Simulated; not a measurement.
Consider KNbO₃ (space group P4mm, No. 99; a = 3.975 Å, c = 4.108 Å). Axes: x, y, z lie along a, b, c of the conventional cell.

Level of theory: r2SCAN (PAW; 500 eV plane waves; scalar-relativistic without spin-orbit coupling).

For the base:

| Property | Result |
|---|---|
| Band gap | 2.00 eV |

Perturbation: tensor shear ε_xy = −1.14 % (engineering shear γ = -0.0228), atoms relaxed at fixed cell.

Task: What happens to the band gap and energy relative to the base?

Result: The band gap drops by 0.01 eV to 1.99 eV; the energy grows by 2.1 meV/atom.

The cells carry an imposed strain or load. Stability against distortions was not tested. This is not the structure that KNbO3 has at room temperature and ambient pressure.
